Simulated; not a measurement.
## silicon: the defect Si vacancy + Si vacancy + Bi interstitial

Computed with PBE, PAW (plane waves to 420 eV). The supercell holds 64 host sites (2×2×2 repeats of the unit cell), with a 2×2×2 shifted k-point sampling for the final energies. Sites at the start: the Si site; Si 2.37 Å away; midway between the emptied sites. Energies of charged states are corrected for periodic images (point charge plus alignment at distant sites). Dielectric constants: PBE linear response of the host. Host gap at this level: 0.61 eV. A cell of this size leaves errors of a few tenths of an eV. The semilocal functional narrows the gap, so deep levels can fall outside it. Spin–orbit coupling is left out, which matters for these heavy elements. Each state is the lowest found from its start.

Formation energies E_f are given with the Fermi level at the valence-band maximum. Chemical conditions: host crystal and elements as references (Δμ(Si) = 0.00 eV, Δμ(Bi) = 0.00 eV; Bi taken from its element, since no compound that bounds it was computed at this level; only phases computed here count, gases as isolated molecules at 0 K). Reference phases: Bi: rhombohedral Bi, Si: silicon.

```csv
charge,moment (μB),point group,largest move off a lattice site (Å),image correction with alignment (eV),"E_f, host crystal and elements as references (eV)"
+1,not spin-polarised,D3d,0.07,0.11,2.98
0†,1.0,–,0.05,0.00,3.17
−1†,not spin-polarised,–,0.04,0.10,–
−2†,fractional,–,0.06,0.40,–
```

† Not settled in this cell, so no level is given: charge 0: a level filled in part, carriers not clearly localised; charge −1: a level filled in part, carriers not clearly localised; charge −2: fractional moment, a level filled in part, carriers not clearly localised, level within 0.1 eV of a band edge or past it.

Point groups are those of the whole cell at tolerances of 0.03 and 0.1 Å ("near" where only the looser one holds); none is given for unsettled states.

Charge +1 was run only without spin polarisation. In D3d symmetry its two highest electrons share a degenerate e level, which favours a triplet. That state wasn't tried, so the formation energy of charge +1 may be too high.

Starting moments that weren't kept: charge −2 began with 1 μB and ended with 0.5.

Flagged in the runs: a strain field that reaches the edge of the cell.

All states together cost roughly 26 core-minutes.
